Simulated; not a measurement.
The reference is C in the diamond structure (space group Fd-3m, No. 227; a = 3.560 Å). Axes: x, y, z lie along the cube axes.

All numbers come from r2SCAN, spin-orbit coupling left out.

Base values:

| Item | Value |
|---|---|
| Band gap | 4.36 eV |
| Shortest interatomic distance | 1.542 Å |

One thing is altered: compressive biaxial strain of 0.55 % in the plane normal to [111], as in epitaxy on a mismatched substrate; the out-of-plane cell vector and the atoms relax.

How does this affect the out-of-plane strain?

The out-of-plane strain amounts to +0.05 %.

How does this affect the band gap?

The band gap increases by 0.02 eV (4.36 eV → 4.38 eV).

Predict the new shortest interatomic distance.

The shortest interatomic distance drops by 0.0073 Å (1.542 Å → 1.534 Å).

Whether these cells are dynamically stable was not tested.
